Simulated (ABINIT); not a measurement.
## σxx against uniaxial strain in antifluorite Be2C (space group 225): C11 (ABINIT, PBE)

```yaml
crystal:
  lattice:
    - [0.00000, 2.16743, 2.16743]
    - [2.13491, 0.00000, 2.16743]
    - [2.13491, 2.16743, 0.00000]
  atoms:
    - { symbol: Be, position: [0.25000, 0.25000, 0.25000] }
    - { symbol: Be, position: [0.75000, 0.75000, 0.75000] }
    - { symbol: C, position: [0.00000, 0.00000, 0.00000] }
```

Level of theory: PBE, norm-conserving pseudopotentials (PseudoDojo nc-sr-05 PBE standard) (plane waves; ABINIT). Settings: pseudos = [Be.upf, C.upf]; ecut = 57 Ha; occopt = 3; tsmear = 0.00036749 Ha; ngkpt = 14 14 14; nshiftk = 1; shiftk = 0 0 0; potentials = PseudoDojo nc-sr-05 PBE standard; nband = 11; kptopt = 1; nstep = 100; toldfe = 1e-09 Ha. The cell above is the first row's. The rows stretch one cube axis (x) by the strain ε and hold the other two. Stress is positive in tension. In all rows fractional positions and the k mesh are held.

```
ε (%)  σxx (GPa)
-----  ---------
-1.5           ?
-1.0       -5.80
-0.5       -2.86
0.0         0.02
0.5         2.85
1.0         5.62
1.5         8.34
2.0        11.01
```

The 7 complete rows are fitted with a parabola, σxx against ε. Least squares gives σxx = 0.020 + 5.7102·ε - 0.1081·ε². Residuals (row less fit): -0.002, 0.002, 0.000, 0.002, -0.002, -0.002, 0.002; standard error 0.002 (degrees of freedom: 4). The slope at ε = 0, 5.7102 GPa per cent, gives C11 ≈ 100 × 5.7102 = 571 GPa, for the static lattice.

**Question.** What does the fit predict for σxx at ε = -1.5, and how far is the calculated value from it?

**Answer.** σxx = 0.020 + 5.7102 × (-1.5) - 0.1081 × (-1.5)² = -8.789 GPa. The calculation gives -8.80 GPa, 0.011 GPa below the prediction (0.1 % of the range of σxx in the table). The row lies outside the fitted rows, so this is an extrapolation.

Carrying the step between the two nearest rows on in a straight line would have given -8.74, off by 0.06; series whose last step already gives the withheld value aren't shown. The reference cell has the volume at which an earlier scan in this program and functional put its minimum by a fit. The runs keep the symmetry of the cell, so they don't test it for distortions. The unstrained cell stands at a pressure of -0.02 GPa, and the constants belong to that pressure. By symmetry this strain leaves no force on the atoms; the largest in the rows is 0.000 eV/Å. Cutoffs and mesh are single choices, not tested for convergence of this quantity. Series with a scatter that would blur these digits, or in which a gap closes, are not shown. Strain series were run only where this level's volume lies within 10 % of a first guess from the measured size.
